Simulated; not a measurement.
# Input and output of a self-consistent single point for TiCr2Se4 (Cm, 7 atoms in the cell) (unnamed code)

Level of theory: PBEsol, default PAW files made with PBE (plane waves; the unnamed code).

Input:

Unnamed-code input:
```yaml
# Ti(CrSe2)2
crystal:
  lattice:
    - [6.78757000, -1.82561700, 0.00000000]
    - [6.78757000, 1.82561700, 0.00000000]
    - [-2.86562900, 0.00000000, 5.76059700]
  atoms:
    - { symbol: Ti, position: [0.75591000, 0.75591000, 0.78785000] }
    - { symbol: Cr, position: [0.24184000, 0.24184000, 0.21664000], spin: 3.0 }
    - { symbol: Cr, position: [0.50150000, 0.50150000, 0.50178000], spin: 3.0 }
    - { symbol: Se, position: [0.13474000, 0.13474000, 0.47018000] }
    - { symbol: Se, position: [0.86580000, 0.86580000, 0.52175000] }
    - { symbol: Se, position: [0.61835000, 0.61835000, 0.95129000] }
    - { symbol: Se, position: [0.38186000, 0.38186000, 0.05051000] }
basis:
  ecutwfc: 30.9 Ry
kpoints:
  mp_grid: { grid: [7, 7, 4] }
hamiltonian:
  xc: pbesol
  pseudopotentials: { kind: paw }
magnetization:
  spin_polarized: true
scf:
  occupations: { method: cold, width: 0.0073 Ry }
output:
  forces: true
  eigenvalues: true
  stress: true
```

Output (repeated stretches shortened):

```
WARN dft: RAYON_NUM_THREADS=1 ignored (pool sized by the plan → 1); use --threads N
Pseudopotentials: kind: paw
Pseudopotential: Ti, paw, valence charge 12
Pseudopotential: Cr, paw, valence charge 14
Pseudopotential: Se, paw, valence charge 16
Crystal: 7 atoms, lattice volume = 142.765 Å³
Basis set: ecut = 420.4159175005146 eV, 2805 PW (Γ), exchange–correlation on 96×96×90 points (8 copies of the dense FFT grid, shifted against one another)
Bands: 66, of which v1, the nominal top of the filled ones, is band 52 counted from 1 (51 counted from 0)
Symmetry: 2 space group operations
Space group: Cm (ITA 8), of the structure as read, at distance tolerance 5.2e-5 Å
Magnetic group: BNS 8.32 (UNI 39), of the structure as read, at distance tolerance 5.2e-5 Å
k-points: 60 of 196 (time reversal used)
PAW frozen core: Ti, regenerated for the run's functional, and the local potential with it
PAW frozen core: Cr, regenerated for the run's functional, and the local potential with it
PAW frozen core: Se, regenerated for the run's functional, and the local potential with it
Initial density: superposition of atomic densities (chi_scale 0.1, normalization cell, long waves kept (reshape's long-wave potential 0.04 eV rms))
Starting moments: Σ|m| = 6 μB on 2 of 7 sites
Initial wavefunctions: pseudopotential atomic-orbital guess
Eigensolver: davidson
Functional: x = pbesol(κ = 0.804, μ = 0.12345679012345678), c = pbesol(β = 0.046)
SCF iter   1: F=—  HF=-30878.919958 eV  |F-HF|=—  |Δ(HF+E_count)|=         —  Δρ=7.94e-2 (↑7.94e-2 ↓7.43e-2)  dr2=7.71e1  dr2_m=3.75e-1  M=5.516 μB ∫|m|=6.628 μB  β_m=0.30  ethr=3.10e-3  ⟨swp⟩=5.8  Hψ=25915  notcnv=0
Mixer restart at iter 1: flushing history
all-band conjugate gradients solve this SCF's bands
preconditioner: auto → Kerker (q_TF=auto, 2.588 Å⁻¹)
spin=Collinear: Kerker preconditioning applied to the charge; magnetization (m = ρ↑ − ρ↓) channel mixes plain (no charge-response kernel on spin).
SCF iter   2: F=—  HF=-30875.597048 eV  |F-HF|=—  |Δ(HF+E_count)|=    3.32e0  Δρ=5.48e-2 (↑5.48e-2 ↓3.80e-2)  dr2=8.92e0  dr2_m=1.38e0  M=7.241 μB ∫|m|=7.602 μB  β_m=0.27  ethr=3.10e-3  ⟨swp⟩=3.1  Hψ=16855  notcnv=0  defer=698
   [... lines left out ...]
SCF iter  29: F=—  HF=-30873.695115 eV  |F-HF|=—  |Δ(HF+E_count)|=   2.42e-6  S|Δr|=    0.00e0  Δρ=3.29e-5 (↑3.29e-5 ↓2.69e-5)  dr2=3.02e-6  dr2_m=5.75e-7  M=7.389 μB ∫|m|=8.115 μB  β_m=0.73  ethr=2.80e-9  ⟨swp⟩=2.0  Hψ=11813  notcnv=0  defer=274
SCF iter  30: F=—  HF=-30873.695115 eV  |F-HF|=—  |Δ(HF+E_count)|=   3.90e-7  S|Δr|=    0.00e0  Δρ=2.08e-5 (↑2.08e-5 ↓9.41e-6)  dr2=8.86e-7  dr2_m=1.94e-7  M=7.389 μB ∫|m|=8.116 μB  β_m=0.64  ethr=2.80e-9  ⟨swp⟩=2.0  Hψ=11152  notcnv=0  defer=274
SCF iter  31: F=—  HF=-30873.695115 eV  |F-HF|=—  |Δ(HF+E_count)|=   1.16e-7  S|Δr|=    0.00e0  Δρ=5.91e-6 (↑5.91e-6 ↓2.89e-6)  dr2=1.07e-7  dr2_m=9.13e-9  M=7.391 μB ∫|m|=8.118 μB  β_m=0.67  ethr=8.52e-10  ⟨swp⟩=2.0  Hψ=13344  notcnv=0  defer=274
SCF iter  32: F=-30873.695115 eV  HF=-30873.695116 eV  |F-HF|=1.13e-8  |Δ(HF+E_count)|=   2.47e-9  S|Δr|=    0.00e0  Δρ=2.40e-6 (↑2.40e-6 ↓1.72e-6)  dr2=3.08e-8  dr2_m=2.02e-9  M=7.391 μB ∫|m|=8.118 μB  ethr=9.62e-11  ⟨swp⟩=8.7  Hψ=27482  notcnv=0
SCF 1 converged in 32 iterations: F = -30873.695115 eV  dr2 = 3.08e-8
Stability not checked (fill_not_monotonic)
SCF converged after 32 iterations
Magnetization: 7.3905 μB (55.6953 up, 48.3047 down)
Absolute magnetization: 8.0974 μB (∫|ρ↑−ρ↓|, with the PAW one-centre terms)
Spin contamination: 0.2217 ħ² per cell (⟨S²⟩ above its minimum at these occupations)
Per-site moments (μB) at R_I (Å): [(0.47926827691597473, 1.0388282131506126), (3.0180504925373914, 1.0523579218033075), (3.270841710139415, 1.0752024055934868), (-0.05723325505794403, 1.0825701108383543), (-0.09037672663297595, 1.087759421339858), [...]
Free energy (F): -30873.695115 eV
Harris-Foulkes:  -30873.695116 eV  (|F-HF|=1.13e-8)
Internal energy: -30873.691680 eV  (E = F + TS)
E sigma→0 (E₀):  -30873.693970 eV
Entropy (-TS):   -0.003436 eV (-0.491 meV/atom)
Fermi energy:    10.799464 eV
Step filling:    the computed levels leave a gap of 0.0015 eV = 0.0 smearing widths
--- Per-component energies (eV) ---
  E_band       = -2119.346531
  E_kinetic    = 1427.706499
  E_local      = -13764.617095  (includes V_loc(G=0)·N_el)
  E_nonlocal   = -2190.107821
  E_hartree    = 6529.721391
  E_xc         = -783.728688
  E_vxc        = -864.397294  (∫ρ·V_xc dr)
  E_paw        = -10836.136683  (= ΣΔE_a)
  E_vpaw       = 212.625120  (= ΣTr[D̂ρ^β])
  E_aug_tail   = -0.001571  (compensation charges beyond the density's cutoff)
  E_ewald      = -11261.020896
  E_core_change = 4.493185  (= ΣΔE_core)
  E_smearing   = -0.003436  (= −TS)
  E_closure    = 0.000000  (closes the sum)
  Σ components = -30873.695115   (vs F -30873.695115, Δ=0.00e0)
--- Forces (eV/Å), atoms counted from 1 ---
  atom   1  Ti    -0.13841679     0.00000000     0.15902622
  atom   2  Cr     0.11254963     0.00000000    -0.11001755
   [... lines left out ...]
  max |Σ_I F_I| component: 9.44e-5 eV/Å
--- Stress (GPa, compression-positive) ---
       -5.517671       0.000000      -0.117721
        0.000000      -5.433593       0.000000
       -0.117726       0.000000      -5.426712
  P = ⅓ Tr σ = -5.4593 GPa (-54.593 kbar)
  The stress holds the Pulay correction. Without it, at fixed plane waves, as pw.x and ABINIT print it: P = -5.4842 GPa
--- Band table (eV; the first three rows and the last of 120) ---
  k-point 0 ↑: bands = ["-62.0941", "-61.9133", "-46.9585", "-37.3205", "-37.3192", "-37.3001", "-37.2998", "-37.2976", "-37.2941", "-37.2927", "-37.2798", "-37.2707", "-37.2658", "-37.1703", "-37.1659", "-37.1652", "-37.1627", "-37.1439", [...]
  k-point 1 ↑: bands = ["-62.0941", "-61.9133", "-46.9585", "-37.3205", "-37.3192", "-37.3001", "-37.2998", "-37.2976", "-37.2941", "-37.2927", "-37.2798", "-37.2707", "-37.2658", "-37.1703", "-37.1659", "-37.1652", "-37.1627", "-37.1439", [...]
  k-point 2 ↑: bands = ["-62.0941", "-61.9133", "-46.9585", "-37.3205", "-37.3192", "-37.3001", "-37.2998", "-37.2976", "-37.2941", "-37.2927", "-37.2798", "-37.2707", "-37.2658", "-37.1703", "-37.1659", "-37.1652", "-37.1627", "-37.1439", [...]
  k-point 59 ↓: bands = ["-58.8991", "-58.4911", "-46.4637", "-37.3361", "-37.3350", "-37.3162", "-37.3150", "-37.3125", "-37.3043", "-37.2972", "-37.2960", "-37.2848", "-37.2797", "-37.1884", "-37.1880", "-37.1870", "-37.1795", "-37.1567", [...]
```

The run converged in 32 iterations.

The starting cell comes from a database of computed structures (which also holds hypothetical and non-ambient phases and stackings), without a prior relaxation at this level. Its lattice was rescaled by a random factor within 2.5 % of one. The magnetic order is the one reached from the typed start; others were not searched systematically. With a pressure of about -5 GPa the cell is away from its equilibrium volume at this level. The unnamed code's pressure includes its estimate of the finite-basis (Pulay) stress.

Cost on one core of a shared machine: roughly 7 min.
